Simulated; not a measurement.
## F on the 1x1 (101) surface of tetragonal ZrO2 (a metastable polymorph) (cut with top plane O), one in a 2x1 cell, started at the site 'bridge O-O (span 4.1 Å)'

Host crystal: tetragonal ZrO2, with a band gap (PBE, scalar-relativistic without spin-orbit coupling).

Computed with PBE (plane waves to 420 eV, PAW).

Set-up: 37 atoms, 7.6 Å thick at the start under the adsorbate (thin: gaps and levels are the slab's own); mesh 3x3x1; 0.01 eV smearing; dipole correction on; 16 atoms held, the rest relaxed; no symmetry held; spin-polarised, ending with about 1.0 μB a cell; orders that need a larger cell were not tried, no spin-orbit, no U, no dispersion correction. At the end it is bonded to Zr. In PBE it is, or lies within 0.03 eV of, the lowest of the starts that converged.

- adsorption energy against ½ F2(g): -1.85 eV
- change of the step from the bottom to the top vacuum level, against the clean slab: 0.73 eV
- energy released by relaxation: 1.34 eV
- height of the binding atom over the mean of the host atoms within 0.3 Å of the top one: 2.487 bohr
- magnetic moment of the cell: 1.00 μB
- nearest host atoms of the binding atom: Zr at 1.93 Å, O at 2.75 Å, O at 2.83 Å
- largest move of a host atom: 0.65 Å
- note: in the relaxation the adsorbate left its starting site by 0.9 Å
- cost: about 40 core-minutes (a rough figure)

A negative adsorption energy means that the adsorbate is more stable on the surface than in its reference.
